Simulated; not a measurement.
## Response to strain in Ga2O3

Start from Ga$_{2}$O$_{3}$ (space group C2/m, No. 12).

```
Ga2O3
1.0
    6.13912    -1.52368     0.00000
    6.13912     1.52368     0.00000
   -1.37772     0.00000     5.64451
Ga O
4 6
Cartesian
  0.01505   0.00000   4.48891
 10.88548   0.00000   1.15560
  7.65518   0.00000   1.77486
  3.24535   0.00000   3.86966
  1.87811   0.00000   0.61785
  9.02242   0.00000   5.02666
  1.35159   0.00000   3.17660
  9.54894   0.00000   2.46791
  5.74045   0.00000   1.44476
  5.16008   0.00000   4.19975
```

Cartesian axes are those of the cell as printed.

Strains are applied to the cell and any free atomic positions relax.

Method: DFT with PBEsol, PAW potentials and a 420 eV plane-wave cutoff, no SOC, earlier PAW set.

Notes on the quantities. pressure: mean of the normal stresses, compression positive.

```tsv
case	band gap	shortest interatomic distance	smallest direct gap	pressure
base	2.22 eV	1.839 Å	2.25 eV	0.0 kbar
isotropic strain +4.69 %	1.23 eV	1.891 Å	–	-178.0 kbar
uniaxial strain ε_xx = +1.29 %	2.12 eV	1.844 Å	(withheld)	(withheld)
tensor shear ε_xy = −0.99 %	2.22 eV	1.839 Å	2.24 eV	0.1 kbar
tensor shear ε_xy = −0.87 %	2.22 eV	1.839 Å	2.24 eV	0.1 kbar
```

Question: What belongs in the blanks?

Answer: 
- uniaxial strain ε_xx = +1.29 %, smallest direct gap: 2.14 eV
- uniaxial strain ε_xx = +1.29 %, pressure: -19.7 kbar

No phonon test of stability was made.
